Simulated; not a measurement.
A structure of BN 3C with intrinsic stacking, 11 layers off equilibrium:

```
CELL_PARAMETERS angstrom
      2.56305     0.00000     0.00000
     -1.28153     2.21967     0.00000
      0.00000     0.00000    23.01994
ATOMIC_POSITIONS crystal
  B  0.00000 0.00000 0.00000
  N  0.00000 0.00000 0.06818
  B  0.33333 0.66667 0.09091
  N  0.33333 0.66667 0.15909
  B  0.66667 0.33334 0.18182
  N  0.66667 0.33334 0.25000
  B  0.00000 0.00000 0.27273
  N  0.00000 0.00000 0.34091
  B  0.33333 0.66667 0.36364
  N  0.33333 0.66667 0.43182
  B  0.66667 0.33334 0.45455
  N  0.66667 0.33334 0.52273
  B  0.00000 0.00000 0.54545
  N  0.00000 0.00000 0.61364
  B  0.33333 0.66667 0.63636
  N  0.33333 0.66667 0.70455
  B  0.66667 0.33334 0.72727
  N  0.66667 0.33334 0.79545
  B  0.00000 0.00000 0.81818
  N  0.00000 0.00000 0.88636
  B  0.33333 0.66667 0.90909
  N  0.33333 0.66667 0.97727
```

Level of theory: PBE (plane waves to 420 eV, PAW). No spin–orbit coupling. Its k-point mesh 9×9×2, Fermi–Dirac width 0.01 eV.

### Question
What forces act on the atoms (eV/Å, in the order given), and what is the pressure?

### Answer
```
atom     Fx     Fy      Fz
----  -----  -----  ------
B1    0.000  0.000   0.052
N2    0.000  0.000   0.152
B3    0.000  0.000   0.148
N4    0.000  0.000  -0.012
B5    0.000  0.000   0.001
N6    0.000  0.000   0.005
B7    0.000  0.000  -0.005
N8    0.000  0.000   0.006
B9    0.000  0.000  -0.006
N10   0.000  0.000   0.006
B11   0.000  0.000  -0.006
N12   0.000  0.000   0.006
B13   0.000  0.000  -0.006
N14   0.000  0.000   0.006
B15   0.000  0.000  -0.006
N16   0.000  0.000   0.006
B17   0.000  0.000  -0.006
N18   0.000  0.000   0.009
B19   0.000  0.000  -0.018
N20   0.000  0.000  -0.192
B21   0.000  0.000  -0.107
N22   0.000  0.000  -0.031
```

Pressure: 0.18 GPa.
